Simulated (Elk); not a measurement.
A self-consistent single point of BaMg₆Mo (P4/mmm, 8 atoms in the cell) with Elk.

Computed with PBEsol, all-electron FP-LAPW, Elk's shipped species files, APW+lo basis with extra local orbitals in Elk.

The change in words: lattice scaled by 0.98. Reference geometry:
```
BaMg6Mo
1.0
    6.77814     0.00000     0.00000
    0.00000     6.77814     0.00000
    0.00000     0.00000     4.29517
Ba Mg Mo
1 6 1
Cartesian
  0.00000   0.00000   2.14758
  0.00000   3.38907   2.14758
  3.38907   0.00000   2.14758
  4.81350   1.96464   0.00000
  1.96464   4.81350   0.00000
  4.81350   4.81350   0.00000
  1.96464   1.96464   0.00000
  3.38907   3.38907   2.14758
```

Reference input (self-consistent single point, DFT, PBEsol, all-electron FP-LAPW, Elk's shipped species files, APW+lo basis with extra local orbitals): xctype = 22; rgkmax = 8; swidth = 0.00183747 Ha; ngridk = 3 3 5; gmaxvr = 16 1/bohr; nxlo = 2; lorbcnd = true; lmaxi = 2; maxscl = 100. This run's input differs from it in these lines:

```diff
@@ -31,5 +31,5 @@
 avec
-    6.7781400000    0.0000000000    0.0000000000
-    0.0000000000    6.7781400000    0.0000000000
-    0.0000000000    0.0000000000    4.2951700000
+    6.6425770000    0.0000000000    0.0000000000
+    0.0000000000    6.6425770000    0.0000000000
+    0.0000000000    0.0000000000    4.2092670000
```

Output (repeated stretches shortened):

```
│ Self-consistent loop started │
│ Loop number : 1 │
 total energy                :     -13383.9321740
│ Loop number : 2 │
 total energy                :     -13384.3554241
RMS change in Kohn-Sham potential (target) :   0.6200393121     (  0.1000000000E-05)
Absolute change in total energy (target)   :   0.4232500774     (  0.1000000000E-03)
│ Loop number : 3 │
 total energy                :     -13380.2479668
RMS change in Kohn-Sham potential (target) :   0.6102348072     (  0.1000000000E-05)
Absolute change in total energy (target)   :    4.001644710     (  0.1000000000E-03)
│ Loop number : 4 │
   [... lines left out ...]
Absolute change in total energy (target)   :   0.1081050841E-02 (  0.1000000000E-03)
│ Loop number : 16 │
 total energy                :     -13383.1507927
RMS change in Kohn-Sham potential (target) :   0.6780854548E-06 (  0.1000000000E-05)
Absolute change in total energy (target)   :   0.3125198473E-03 (  0.1000000000E-03)
│ Loop number : 17 │
 total energy                :     -13383.1507919
RMS change in Kohn-Sham potential (target) :   0.6102254168E-07 (  0.1000000000E-05)
Absolute change in total energy (target)   :   0.7888291839E-04 (  0.1000000000E-03)
Convergence targets achieved

│ Loop number : 18 │

Energies :
 Fermi                       :     0.188197124797
 total energy                :     -13383.1507896

Density of states at Fermi energy :    190.1123180
 (states/Hartree/unit cell)

Estimated indirect band gap :   0.3695665867E-02
 from k-point      6 to k-point      6
Estimated direct band gap   :   0.3695665867E-02
 at k-point      6

Charges :
 core                        :    76.00000000
 valence                     :    94.00000000
 interstitial                :    12.71121737
 muffin-tins (core leakage)
  species :    1 (Ba)
   atom    1                 :    53.83333764     (  0.5406910191E-05)
  species :    2 (Mg)
   atom    1                 :    10.48254822     (  0.6661338148E-15)
   atom    2                 :    10.48254822     (  0.6661338148E-15)
   [... lines left out ...]
   atom    6                 :    10.54766683     (  0.6661338148E-15)
  species :    3 (Mo)
   atom    1                 :    40.29968121     (  0.3013557262E-06)
 total in muffin-tins        :    157.2887826
 total calculated charge     :    169.9680879
 total charge                :    170.0000000
 error                       :   0.3191214334E-01

│ Self-consistent loop stopped │
```

The run converged in 18 iterations. The count includes the last loop, which Elk runs after its targets are met. Against the reference run the free energy falls by 2.3 meV/atom.

The starting cell comes from a database of computed structures (which also holds hypothetical and non-ambient phases and stackings), without a prior relaxation at this level. For this run, on top of that: lattice scaled by 0.98. Spin polarisation is off. Values depend on the basis (sphere radii, cutoffs, local orbitals) and on the coarse 3×3×5 k-mesh, which need not be converged. An energy change as small as 2.3 meV/atom may not keep its size or sign on a denser mesh. The log's line on a gap gives a spacing of levels on this mesh, which the program prints for metals too.

Cost on one core of a shared machine: roughly 2 min.
